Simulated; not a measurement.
**ZnInGaO4: pressure series**

Base system: ZnInGaO4 (space group R3m, No. 160; a = 3.315 Å, c = 25.754 Å (hexagonal axes)). This is an ordered model cell, with Ga and Zn in separate layers; in the real crystal (R-3m) they share the same sites at random.

Cell and atoms are relaxed at each pressure.

All numbers come from an electronic-structure code, PBEsol, PAW, cutoff 420 eV, no spin-orbit coupling, earlier PAW set.

Candidates:
(a) pressure 30 GPa
(b) pressure 15 GPa
(c) pressure 0.9 GPa
(d) pressure 9 GPa

For the base:

| Quantity | Result |
|---|---|
| Band gap | 1.17 eV |

Order them by band gap, highest first.

(a) pressure 30 GPa (1.69 eV), (b) pressure 15 GPa (1.45 eV), (d) pressure 9 GPa (1.36 eV), (c) pressure 0.9 GPa (1.19 eV)

Load acts through the strain it causes; cell and atoms are relaxed under it. Stability against distortions was not tested. No other phases were tried under pressure.
